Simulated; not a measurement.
A 128-atom cell of Si on the B site in bulk hexagonal BN (AA'), charge −1, off equilibrium (a step of a relaxation). All values below come from PBE-D3(BJ), PAW (plane waves to 420 eV). 2×2×2 Γ-centred k-points, no spin polarisation. The relaxation began from the geometry relaxed at the charge before, with small random moves.

```
128
Lattice="10.026 0.000 0.000 -5.013 8.683 0.000 0.000 0.000 13.242" Properties=species:S:1:pos:R:3 pbc="T T T"
Si    -0.308     1.271     0.805
B      0.945     0.545     4.986
N     -0.307     1.268     4.997
N      1.029     0.499     1.584
B     -0.316     1.270     8.288
B      2.170     1.278    11.544
N      0.942     2.002    11.578
N      0.938     0.547     8.272
B     -1.556     3.465     1.683
B     -0.307     2.713     4.987
N     -1.561     3.439     4.987
N     -0.300     2.801     1.609
B     -1.568     3.440     8.273
B      0.928     3.428    11.545
N     -0.330     4.163    11.574
N     -0.316     2.717     8.276
B     -2.808     5.609     1.750
B     -1.560     4.885     4.986
N     -2.814     5.609     4.987
N     -1.559     4.901     1.773
B     -2.822     5.612     8.263
B     -0.330     5.603    11.573
N     -1.584     6.332    11.564
N     -1.569     4.888     8.267
B     -4.039     7.764     1.671
B     -2.814     7.056     4.984
N     -4.067     7.780     4.985
N     -2.796     7.044     1.761
B     -4.076     7.784     8.271
B     -1.588     7.782    11.573
N     -2.836     8.502    11.572
N     -2.822     7.059     8.264
B      2.229     1.257     1.660
B      3.452     0.545     4.984
N      2.200     1.268     4.984
N      3.475     0.541     1.753
B      2.189     1.270     8.271
B      4.683     1.269    11.524
N      3.434     1.993    11.500
N      3.444     0.547     8.265
B      0.956     3.463     1.671
B      2.199     2.715     4.981
N      0.946     3.439     4.985
N      2.210     2.717     1.649
B      0.937     3.440     8.273
B      3.430     3.438    11.506
N      2.180     4.165    11.502
N      2.191     2.718     8.259
B     -0.300     5.613     1.761
B      0.946     4.885     4.985
N     -0.307     5.609     4.991
N      0.958     4.901     1.760
B     -0.316     5.611     8.274
B      2.177     5.609    11.523
N      0.924     6.332    11.568
N      0.937     4.888     8.266
B     -1.549     7.777     1.754
B     -0.307     7.056     4.991
N     -1.560     7.780     4.988
N     -0.299     7.056     1.761
B     -1.569     7.782     8.273
B      0.928     7.782    11.575
N     -0.330     8.504    11.568
N     -0.316     7.059     8.272
B      4.712     1.269     1.742
B      5.960     0.545     4.987
N      4.706     1.268     4.987
N      5.950     0.541     1.762
B      4.697     1.270     8.264
B      7.196     1.278    11.547
N      5.931     1.993    11.502
N      5.950     0.547     8.266
B      3.458     3.438     1.682
B      4.706     2.715     4.982
N      3.453     3.439     4.983
N      4.713     2.716     1.698
B      3.443     3.441     8.255
B      5.936     3.439    11.504
N      4.683     4.162    11.511
N      4.697     2.717     8.248
B      2.207     5.608     1.745
B      3.453     4.886     4.981
N      2.200     5.609     4.988
N      3.460     4.885     1.700
B      2.191     5.612     8.264
B      4.683     5.609    11.503
N      3.429     6.328    11.500
N      3.444     4.888     8.248
B      0.950     7.778     1.759
B      2.200     7.056     4.986
N      0.946     7.780     4.991
N      2.196     7.044     1.764
B      0.938     7.782     8.273
B      3.442     7.781    11.546
N      2.175     8.503    11.576
N      2.191     7.059     8.266
B      7.197     1.257     1.684
B      8.467     0.545     4.989
N      7.212     1.268     4.989
N      8.399     0.501     1.618
B      7.205     1.270     8.272
B      9.696     1.269    11.992
N      8.423     2.002    11.580
N      8.457     0.547     8.273
B      5.967     3.438     1.687
B      7.213     2.715     4.984
N      5.959     3.439     4.984
N      7.217     2.717     1.668
B      5.951     3.441     8.254
B      8.437     3.428    11.545
N      7.185     4.165    11.498
N      7.204     2.717     8.259
B      4.713     5.609     1.687
B      5.959     4.886     4.981
N      4.706     5.609     4.982
N      5.965     4.885     1.702
B      4.697     5.612     8.254
B      7.188     5.609    11.520
N      5.937     6.328    11.497
N      5.950     4.888     8.247
B      3.440     7.764     1.681
B      4.706     7.057     4.982
N      3.452     7.780     4.986
N      4.713     7.051     1.663
B      3.445     7.784     8.272
B      5.924     7.781    11.543
N      4.683     8.482    11.577
N      4.697     7.059     8.257
```

Task: Which atoms (counted from 1) feel the largest forces, and how much energy is released by the end of this relaxation?

Result: 
| atom | Fx | Fy | Fz | size (eV/Å) |
|---|---|---|---|---|
| N12 | -0.01 | 0.25 | -0.29 | 0.38 |
| N100 | -0.20 | -0.10 | -0.28 | 0.36 |
| N4 | 0.18 | -0.09 | -0.26 | 0.33 |
| Si1 | -0.01 | -0.07 | 0.31 | 0.32 |
| B102 | 0.00 | -0.04 | 0.25 | 0.26 |
Relaxation lowers the energy by 0.034 eV.
